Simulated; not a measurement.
A 95-atom cell of Si vacancy in 2H silicon carbide, charge −2, off equilibrium (a step of a relaxation). These are PBE, PAW (plane waves to 420 eV) values and carry that method's errors. 2×2×2 shifted k-points, spin-polarised from a moment of 2 μB. The relaxation began from the geometry relaxed at the charge before, with small random moves.

```
95
Lattice="9.277 0.000 0.000 0.000 10.712 0.000 0.000 0.000 10.148" Properties=species:S:1:pos:R:3 pbc="T T T"
Si    -0.005     3.555     2.510
Si     1.522     0.909     2.516
Si     1.529     4.438    -0.003
C      0.000     1.794     2.049
C     -0.004     3.586     4.447
C      1.554     0.880     4.448
C      1.546     4.470     1.908
Si    -0.003     1.782     5.054
Si    -0.006     3.550     7.627
Si     1.538     0.884     7.636
Si     1.539     4.462     5.072
C     -0.008     1.776     6.975
C     -0.004     3.716     9.465
C      1.677     0.814     9.457
C      1.548     4.456     6.973
Si    -0.003     7.134    -0.005
Si    -0.008     8.931     2.531
Si     1.544     6.248     2.533
Si     1.538     9.841    -0.007
C     -0.003     7.140     1.904
C     -0.004     8.921     4.436
C      1.543     6.251     4.442
C      1.542     9.815     1.903
Si    -0.004     7.141     5.077
Si    -0.004     8.920     7.616
Si     1.543     6.233     7.616
Si     1.544     9.815     5.072
C     -0.003     7.130     6.983
C     -0.007     8.918     9.515
C      1.554     6.250     9.521
C      1.536     9.807     6.968
Si     3.050     1.775    -0.002
Si     3.084     3.570     2.532
Si     4.633     0.897     2.525
Si     4.633     4.446    -0.005
C      3.087     1.784     1.906
C      3.089     3.567     4.438
C      4.634     0.885     4.435
C      4.634     4.460     1.904
Si     3.089     1.778     5.073
Si     3.083     3.559     7.613
Si     4.633     0.898     7.624
Si     4.634     4.452     5.075
C      3.090     1.785     6.967
C      3.091     3.566     9.515
C      4.631     0.905     9.523
C      4.633     4.458     6.980
Si     3.096     7.136    -0.004
Si     3.085     8.932     2.531
Si     4.633     6.245     2.535
Si     4.635     9.830    -0.012
C      3.092     7.141     1.907
C      3.091     8.919     4.441
C      4.634     6.240     4.445
C      4.633     9.819     1.901
Si     3.089     7.138     5.075
Si     3.083     8.929     7.619
Si     4.632     6.241     7.612
Si     4.634     9.818     5.076
C      3.089     7.140     6.983
C      3.097     8.908     9.524
C      4.634     6.225     9.518
C      4.635     9.819     6.982
Si     6.215     1.774    -0.013
Si     6.184     3.568     2.527
Si     7.742     0.902     2.504
Si     7.731     4.439     0.002
C      6.175     1.784     1.902
C      6.181     3.566     4.437
C      7.715     0.878     4.443
C      7.725     4.467     1.905
Si     6.180     1.777     5.070
Si     6.181     3.558     7.610
Si     7.724     0.881     7.639
Si     7.729     4.460     5.071
C      6.176     1.783     6.968
C      6.180     3.565     9.516
C      7.586     0.810     9.458
C      7.719     4.456     6.971
Si     6.170     7.134    -0.005
Si     6.178     8.926     2.530
Si     7.724     6.245     2.532
Si     7.726     9.837    -0.010
C      6.177     7.138     1.905
C      6.177     8.919     4.441
C      7.726     6.250     4.442
C      7.724     9.812     1.902
Si     6.180     7.137     5.076
Si     6.185     8.928     7.622
Si     7.725     6.234     7.615
Si     7.724     9.815     5.075
C      6.180     7.138     6.983
C      6.170     8.905     9.524
C      7.715     6.249     9.522
C      7.732     9.805     6.971
```

### Question
Which atoms (counted from 1) feel the largest forces, and how much energy is released by the end of this relaxation?

### Answer

```csv
atom,Fx,Fy,Fz,size (eV/Å)
Si1,0.07,-0.22,0.07,0.24
C13,-0.10,0.18,0.08,0.22
C4,-0.16,0.11,0.09,0.21
Si83,0.05,0.18,-0.08,0.21
C78,-0.05,-0.19,-0.05,0.20
Si67,0.16,-0.02,-0.12,0.20
C14,0.12,-0.16,0.02,0.20
Si19,-0.07,0.12,-0.12,0.19
```
Relaxation lowers the energy by 0.016 eV.
